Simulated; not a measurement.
## Pressure series in PbTiO3

The reference is PbTiO3 in the cubic perovskite structure (space group Pm-3m, No. 221; a = 3.967 Å).

Cell and atoms are relaxed at each pressure.

Calculations: PBE (plane waves to 420 eV, PAW, no spin-orbit coupling), earlier PAW set.

```
case              shortest interatomic distance  band gap
----------------  -----------------------------  --------
base                                    1.983 Å   1.66 eV
pressure −2 GPa                         1.991 Å   1.67 eV
pressure −1 GPa                         1.987 Å   1.67 eV
pressure 1.8 GPa                        1.977 Å   1.65 eV
pressure 4.2 GPa                              ?         ?
pressure 9 GPa                          1.953 Å   1.60 eV
pressure 18 GPa                         1.927 Å   1.54 eV
pressure 30 GPa                         1.899 Å   1.45 eV
pressure 45 GPa                         1.870 Å   1.32 eV
pressure 60 GPa                         1.846 Å   1.20 eV
```

Fill in the withheld entries from the trend.


- pressure 4.2 GPa, shortest interatomic distance: 1.968 Å
- pressure 4.2 GPa, band gap: 1.64 eV

Spin-orbit coupling, missing from the scalar runs, can matter with Pb. Load acts through the strain it causes; cell and atoms are relaxed under it. Whether these cells are dynamically stable was not tested. Competing high-pressure phases were not computed. The final runs are not spin-polarised. Many cubic perovskites are stable only at high temperature; tilts and polar distortions were not tested. This is not the structure that PbTiO3 has at room temperature and ambient pressure.

The program is a quantum-chemistry and plane-wave code.
